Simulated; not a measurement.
**GaP with two functionals, P → Sb**

The parent structure is GaP in the zinc blende structure (space group F-43m, No. 216; a = 5.5060 Å).

(Cell as relaxed with PBE.)

Levels (PAW): PBE (420 eV, no spin-orbit coupling); PBEsol (420 eV, scalar-relativistic without spin-orbit coupling).

Each level relaxes its own structure.

```csv
base,PBE,PBEsol
volume per atom,20.87 Å³,20.11 Å³
lattice parameter a,5.506 Å,5.438 Å
band gap,1.58 eV,1.45 eV
```

Perturbation: every P is replaced by Sb, then cell and atoms are relaxed.

```tsv
quantity	PBE	PBEsol
lattice parameter a	6.214 Å	[?]
band gap	zero	[?]
```

Problem. What does PBEsol give?

Solution. 
- lattice parameter a, PBEsol: 6.111 Å
- band gap, PBEsol: zero

PBE's lattice parameter a lies 0.103 Å above PBEsol's (1.7 %); the two agree on the band gap. Neither level is exact; PBEsol is the comparison here, not a measurement.

With Sb present, leaving out spin-orbit coupling can change the band edges. No phonon test of stability was made. The final runs are not spin-polarised. A zero or small gap of GaSb can be the functional's error rather than a property of the material.
